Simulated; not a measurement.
**Zn on the Ag site (Zn_Ag) (rock-salt AgCl host)**

Computed with PBE, PAW (plane waves to 420 eV). Cell: 64 sites, 2×2×2 repeats of a cell of 8 atoms; final energies on a 2×2×2 shifted mesh. Site at the start: the Ag site. Charged cells carry a point-charge image correction with potential alignment at far atoms. Dielectric constants: PBE linear response of the host. Host gap at this level: 0.92 eV. Finite-size and sampling errors can reach tenths of an eV here. PBE underestimates the host's gap, which shifts levels and can delocalise carriers. Spin–orbit coupling is left out. Each state is the lowest found from its start.

Formation energies E_f are given with the Fermi level at the valence-band maximum. Chemical conditions: Ag-rich (Δμ(Ag) = 0.00 eV, Δμ(Zn) = -1.78 eV, bounded by ZnCl2 (I-42d); only phases computed here count, gases as isolated molecules at 0 K); Cl-rich (Δμ(Ag) = -0.90 eV, Δμ(Zn) = -3.58 eV, bounded by ZnCl2 (I-42d); only phases computed here count, gases as isolated molecules at 0 K). Reference phases: Ag: fcc Ag, Zn: hcp Zn.

Charges with a result: +1, 0, −1. Others weren't obtained, and one of them could lie lower, also by skipping a charge.

```tsv
charge	moment (μB)	point group	largest move off a lattice site (Å)	image correction with alignment (eV)	E_f, Ag-rich (eV)	E_f, Cl-rich (eV)
+1	not spin-polarised	near D2h	0.30	-0.05	0.21	1.11
0*	quenched	–	0.29	–	–	–
−1*	not spin-polarised	near D4h	0.29	–	–	–
```

* At this level the carrier isn't localised at the defect: at charge 0 electrons occupy the conduction band; at charge −1 electrons occupy the conduction band. Such a state is shallow or no state of the defect, and this cell gives it no level.

Point groups are those of the whole cell at tolerances of 0.03 and 0.1 Å ("near" where only the looser one holds); none is given for unsettled states.

Starting moments that weren't kept: charge 0 began with 1 μB and ended with 0.0.

Flagged in the runs: a doubtful potential alignment, a strain field that reaches the edge of the cell.

All states together cost around 3 core-hours (rough).
